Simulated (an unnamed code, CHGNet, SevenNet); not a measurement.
## MgCl₂ (R-3m, No. 166): properties by level of theory

```tsv
level (code)	equilibrium lattice constant a (Å)	lattice parameter c (Å)
CHGNet 0.3.0	3.708	19.068
SevenNet-0	3.683	21.970
LDA (unnamed code)	3.568	17.107
PBE-D3(BJ) (unnamed code)	3.624	17.602
r²SCAN+rVV10 (unnamed code)	3.625	17.517
```

Caveats: CHGNet 0.3.0 and SevenNet-0 were trained on PBE and PBE+U data without a dispersion term, which tends to leave layers too far apart; LDA has no dispersion term either, though it tends to give short spacings of layers, chains or molecules (LDA); the layers keep their structure but lie much further apart than in the first-principles cells (SevenNet-0); the cell moved over 20 % in volume from its start (SevenNet-0); the relaxation could not lower the start's symmetry, so the cell can be a saddle point above a distorted one (CHGNet 0.3.0, SevenNet-0, PBE-D3(BJ)). The unnamed code's density-functional and Hartree–Fock values are scalar-relativistic unless marked +SOC, with PAW data made under PBE.

Static lattice: no zero-point or thermal effects.

The unnamed code is a program for electronic structure.
